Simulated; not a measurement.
zinc blende InAs, (001) cell, strained to GaSb +2.0% (held in plane at the lattice of GaSb strained by +2 %): strain +2.58 and +2.58 % in plane, -2.85 % along the normal after relaxing.

```
CELL_PARAMETERS angstrom
      4.48762     0.00000     0.00000
      0.00000     4.48762     0.00000
      0.00000     0.00000     6.01061
ATOMIC_POSITIONS crystal
  In 0.00000 0.00000 0.00000
  As 0.50000 0.00000 0.25000
  In 0.50000 0.50000 0.50000
  As 0.00000 0.50000 0.75000
```

Levels used, each named beside its values: PBE (plane waves to 420 eV, PAW); r2SCAN (plane waves to 500 eV, PAW); PBE with spin-orbit coupling (plane waves to 420 eV, PAW); HSE06 (plane waves to 420 eV, PAW). Geometries and values that name no level are of the first. Values not marked SOC have no spin–orbit coupling; PBE gaps are too small against experiment. Its k-point mesh 7×7×5, Fermi–Dirac width 0.01 eV. HSE06 ran on meshes of its own (5×5×3); its edges and gaps are taken over the mesh and over extra points off it, mostly where PBE has its edges.

All levels ran on one geometry.

```csv
level,mesh,gap (eV),valence edge over the mean potential (eV),conduction edge (eV)
PBE,7×7×5,under 0.05,–,–
r2SCAN,7×7×5,under 0.05,–,–
HSE06,5×5×3,___,–,–
PBE+SOC,7×7×5,0.06,–,–
```

What belongs in the gaps?


- HSE06, gap (eV): under 0.05
